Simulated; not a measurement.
The parent structure is Re in the hcp (Mg type) structure (space group P6_3/mmc, No. 194; a = 2.7751 Å, c = 4.4830 Å).

The other end (x = 1) is Os in the hcp (Mg type) structure (space group P6_3/mmc, No. 194): 14.28 Å³/atom, gap zero.

Calculations: Kohn–Sham DFT with the PBE functional, run with PAW and 420 eV plane waves, no spin-orbit coupling.

Base values:

| Property | Value |
|---|---|
| Shortest interatomic distance | 2.755 Å |

The change: Os replaces 75.0 % of the Re, ordered in a cell of 8 atoms (starting symmetry Pmmn) and fully relaxed.

Starting cell:

```
CELL_PARAMETERS angstrom
     -1.37175     2.37595     0.00000
      0.00000     0.00000    -4.43195
     -8.23053    -4.75190     0.00000
ATOMIC_POSITIONS crystal
  Os 0.50000 0.25000 0.91667
  Os 0.00000 0.25000 0.66667
  Re 0.50000 0.25000 0.41667
  Os 0.00000 0.25000 0.16667
  Os 0.00000 0.75000 0.83333
  Os 0.50000 0.75000 0.58333
  Re 0.00000 0.75000 0.33333
  Os 0.50000 0.75000 0.08333
```

Task: What happens to the mixing energy, shortest interatomic distance and deviation of the volume from the linear?

Result: The mixing energy comes out as -0.04 eV/atom (to 0.01 eV only: unlike meshes or grids); the shortest interatomic distance decreases by 0.058 Å, from 2.755 Å to 2.697 Å; the deviation of the volume from the linear (Vegard-type) interpolation amounts to -0.1 %.

These are small ordered cells, not random alloys; other orderings at the same x differ. Whether these cells are dynamically stable was not tested. All final runs are without spin polarisation.
